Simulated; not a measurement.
diamond: the defect V_C+N_C

Calculation: PBE, PAW (plane waves to 420 eV). Cell: 64 sites, 2×2×2; final energies on a 2×2×2 shifted mesh. Sites at the start: the C site; C 1.55 Å away. Finite-size correction: monopole term and site-potential alignment. Dielectric constants: PBE linear response of the host. Host gap at this level: 4.13 eV. A cell of this size leaves errors of a few tenths of an eV. PBE underestimates the host's gap, which shifts levels and can delocalise carriers. Spin–orbit coupling is left out. Each state is the lowest found from its start.

Formation energies E_f are given with the Fermi level at the valence-band maximum. Chemical conditions: host crystal and elements as references (Δμ(C) = 0.14 eV, Δμ(N) = 0.00 eV; N taken from its element, since no compound that bounds it was computed at this level; only phases computed here count, gases as isolated molecules at 0 K). Reference phases: C: graphite, N: N2 molecule in a box.

```
charge         moment (μB)  point group  largest move off a lattice site (Å)  image correction with alignment (eV)  E_f, host crystal and elements as references (eV)  above the lowest spin state (eV)
------  ------------------  -----------  -----------------------------------  ------------------------------------  -------------------------------------------------  --------------------------------
+1†     not spin-polarised            –                                 0.14                                 -0.07                                                  –                              0.00
+1†                    0.0            –                                 0.14                                 -0.07                                                  –                              0.00
0                      1.0     near C3v                                 0.14                                  0.00                                               6.05                              0.00
0                      1.0     near C3v                                 0.14                                  0.00                                               6.05                              0.00
−1                     2.0          C3v                                 0.14                                  0.73                                               8.04                              0.00
−1†     not spin-polarised            –                                 0.14                                  0.74                                                  –                              0.28
−2†                    1.0            –                                 0.14                                  2.19                                                  –                              0.00
−2†                    1.0            –                                 0.14                                  2.19                                                  –                              0.00
```

† Not settled in this cell, so no level is given: charge +1: a large or scattered potential alignment; charge −2: a level filled in part. For charge −1 only the state without spin polarisation is unsettled, so its 0.28 eV is no reliable excitation energy; the level below uses the 2 μB state.

Point groups are those of the whole cell at tolerances of 0.03 and 0.1 Å ("near" where only the looser one holds); none is given for unsettled states.

Starting moments that weren't kept: charge +1 began with 2 μB and ended with 0.0; charge 0 began with 3 μB and ended with 1.0; charge −2 began with 3 μB and ended with 1.0.

Transition levels above the valence-band maximum: ε(0/−1) = 1.99 eV. With a charge missing or unsettled, these needn't be thermodynamic levels.

Flagged in the runs: a doubtful potential alignment.

All states together cost around 60 core-minutes (rough).
